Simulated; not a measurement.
A run: FeTeAs with a change (pressure 4.5 GPa); PBEsol/PAW, scalar-relativistic without spin-orbit coupling, earlier PAW set.

Input:

Input:
```yaml
crystal:
  lattice:
    - [6.108790978, 0, -0.0062109925]
    - [0, 6.0079326441, 0]
    - [-2.5659239399, 0, 5.5946921635]
  atoms:
    - { symbol: Fe, position: [0.2844534058, 0.991878225, 0.2932237948] }
    - { symbol: Fe, position: [0.7155465942, 0.008121775, 0.7067762052] }
    - { symbol: Fe, position: [0.7155465942, 0.491878225, 0.2067762052] }
    - { symbol: Fe, position: [0.2844534058, 0.508121775, 0.7932237948] }
    - { symbol: Te, position: [0.1528949521, 0.3694463377, 0.3677277684] }
    - { symbol: Te, position: [0.8471050479, 0.6305536623, 0.6322722316] }
    - { symbol: Te, position: [0.8471050479, 0.8694463377, 0.1322722316] }
    - { symbol: Te, position: [0.1528949521, 0.1305536623, 0.8677277684] }
    - { symbol: As, position: [0.3561954053, 0.6511987256, 0.1628245359] }
    - { symbol: As, position: [0.6438045947, 0.3488012744, 0.8371754641] }
    - { symbol: As, position: [0.6438045947, 0.1511987256, 0.3371754641] }
    - { symbol: As, position: [0.3561954053, 0.8488012744, 0.6628245359] }
basis: { ecutwfc: 420, ecutrho_ratio: 4, xc_grid: 2, fft_grid_basis: typed }
kpoints: { mp_grid: { grid: [5, 5, 5] } }
hamiltonian:
  xc: pbesol
  dispersion: none
  pseudopotentials: { paw: { folder: ./paw }, kind: paw }
scf: { occupations: { method: fermi_dirac, width: 0.05 } }
relax: { f_tol: 0.01, max_steps: 60, cell: { stress_tol: 0.02, p_target: 4.5 } }
output: { forces: true, stress: true }
checkpoint: { write: state.ck, write_every: 1000 }
```

Output (explanatory and most iteration lines left out):

```
Relaxation: its limit of steps is 60 (relax.max_steps)
Pseudopotential: Fe, paw, valence charge 16
Pseudopotential: Te, paw, valence charge 16
Pseudopotential: As, paw, valence charge 15
Crystal: 12 atoms, lattice volume = 205.236 Å³
Basis set: ecut = 420 eV, 4005 PW (Γ), exchange–correlation on 90×90×90 points (8 copies of the dense FFT grid, shifted against one another)
Bands: 113, of which v1, the nominal top of the filled ones, is band 94 counted from 1 (93 counted from 0)
Symmetry: 4 space group operations
Space group: P21/c (ITA 14), of the structure as read, at distance tolerance 5.9e-5 Å
k-points: 39 of 125
Functional: x = pbesol(κ = 0.804, μ = 0.12345679012345678), c = pbesol(β = 0.046)
SCF iter   1: F=—  HF=-64681.088748 eV  |F-HF|=—  |Δ(HF+E_count)|=         —  Δρ=2.72e-1  dr2=2.09e2  ethr=3.10e-3  ⟨swp⟩=6.0  Hψ=15808  notcnv=0  defer=6
SCF iter   2: F=—  HF=-64663.528407 eV  |F-HF|=—  |Δ(HF+E_count)|=    1.76e1  Δρ=7.55e-2  dr2=2.82e1  ethr=3.10e-3  ⟨swp⟩=3.0  Hψ=9335  notcnv=0  defer=369
SCF 1 converged in 11 iterations: F = -64658.022984 eV  dr2 = 1.68e-8
relax step   1: F+E_penalty+E_count = -64658.02298366 eV  Δ(F+E_penalty+E_count) = +0.000e0 eV  max|allowed force component| = 1.475e-3 eV/Å  Δτ_max = 0.0000 Å  P = +2.097 GPa  Ω = 205.236 Å³  (11 SCF iters, dr2 threshold 1.00e-7 eV, accepted)
[... steps on the carried basis left out ...]
relax step   7: F+E_penalty+E_count = -64657.95371898 eV  Δ(F+E_penalty+E_count) = +1.680e-3 eV  max|allowed force component| = 9.358e-4 eV/Å  Δτ_max = 0.0000 Å  P = +4.500 GPa  Ω = 201.854 Å³  stress off target by 9.53e-3 GPa  SCF on the basis re-selected at this cell (its energy is not comparable with the rows above)  (6 SCF iters)
SCF converged after 6 iterations
Free energy (F): -64657.953719 eV
Internal energy: -64657.953613 eV  (E = F + TS)
E sigma→0 (E₀):  -64657.953666 eV
Entropy (-TS):   -0.000106 eV (-0.009 meV/atom)
Fermi energy:    15.434946 eV
--- Forces (eV/Å), atoms counted from 1 ---
  atom   1  Fe     0.00049329     0.00010864    -0.00093581
  atom   2  Fe    -0.00049329    -0.00010864     0.00093581
  atom   3  Fe    -0.00049329     0.00010864     0.00093581
  atom   4  Fe     0.00049329    -0.00010864    -0.00093581
  atom   5  Te    -0.00012714     0.00011749     0.00070289
  atom   6  Te     0.00012714    -0.00011749    -0.00070289
  atom   7  Te     0.00012714     0.00011749    -0.00070289
  atom   8  Te    -0.00012714    -0.00011749     0.00070289
  atom   9  As    -0.00060260    -0.00015465    -0.00087164
  atom  10  As     0.00060260     0.00015465     0.00087164
  atom  11  As     0.00060260    -0.00015465     0.00087164
  atom  12  As    -0.00060260     0.00015465    -0.00087164
--- Stress (GPa, compression-positive) ---
        4.491873       0.000000      -0.004895
        0.000000       4.502094       0.000000
       -0.004895       0.000000       4.507505
  P = ⅓ Tr σ = 4.5005 GPa (45.005 kbar)
--- Relaxed structure (6 steps of the walk, 6 accepted, 1 SCFs on fresh bases) ---
  cell:  # Å, volume = 201.8542 Å³
    - [6.074724359286003, 1.366424354861891e-18, -0.01236482071538601]
    - [1.352166314243496e-18, 5.978676236079242, 8.165505583551106e-18]
    - [-2.5572827803095737, 7.026366086896911e-18, 5.563048223809283]
  atoms:
    - { symbol: Fe, position: [0.28425716770525367, 0.9921095244959564, 0.29331135134687614] }
    - { symbol: Fe, position: [0.7157428322947462, 0.007890475504043735, 0.7066886486531235] }
    - { symbol: Fe, position: [0.7157428322947462, 0.49210952449595624, 0.20668864865312372] }
    - { symbol: Fe, position: [0.28425716770525367, 0.5078904755040438, 0.7933113513468761] }
    - { symbol: Te, position: [0.152996127967728, 0.36931668618356533, 0.3677187755919588] }
    - { symbol: Te, position: [0.847003872032272, 0.6306833138164346, 0.6322812244080411] }
    - { symbol: Te, position: [0.8470038720322718, 0.8693166861835654, 0.13228122440804108] }
    - { symbol: Te, position: [0.15299612796772805, 0.13068331381643472, 0.8677187755919588] }
    - { symbol: As, position: [0.35568524472018986, 0.6512801139094141, 0.1632386301858463] }
    - { symbol: As, position: [0.6443147552798101, 0.3487198860905859, 0.8367613698141535] }
    - { symbol: As, position: [0.64431475527981, 0.1512801139094142, 0.33676136981415367] }
    - { symbol: As, position: [0.35568524472018986, 0.8487198860905859, 0.6632386301858463] }
```

With Te present, leaving out spin-orbit coupling can change the band edges. Load acts through the strain it causes; cell and atoms are relaxed under it. No phonon test of stability was made. All final runs are without spin polarisation. The cell was made from FeTeAs (space group P2_1/c, No. 14; non-magnetic; a cell from a computed database, its experimental status unchecked) by this change: pressure 4.5 GPa.
